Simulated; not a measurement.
Consider SiS₂ (space group Ibam, No. 72; a = 6.366 Å, b = 11.113 Å, c = 5.593 Å; made of chains). Axes: x, y, z lie along a, b, c of the conventional cell.

Computed with PBE, spin-orbit coupling left out.

Strains are applied to the cell and any free atomic positions relax; under biaxial strain the out-of-plane vector relaxes too.

One change was made to it. Results:

| quantity | base | after |
|---|---|---|
| band gap | 3.10 eV | 3.09 eV |
| pressure (mean of the normal stresses, compression positive) | 0.0 kbar | 0.1 kbar |
| volume per atom | 32.97 Å³ | 32.80 Å³ |

Q: Which change produced these results?
(A) biaxial strain −0.26 %, plane normal [001], relaxed out of plane
(B) uniaxial strain ε_xx = +4.05 %
(C) isotropic strain −5.00 %

A: A, biaxial strain −0.26 %, plane normal [001], relaxed out of plane. For comparison, the band gap in the other runs: uniaxial strain ε_xx = +4.05 % gives 3.14 eV; isotropic strain −5.00 % gives 2.89 eV.

A biaxial case was relaxed in a doubled cell and then solved in the primitive one. Whether these cells are dynamically stable was not tested. No dispersion term is included, though the crystal is made of layers, chains or molecules, so its spacings can come out too wide.
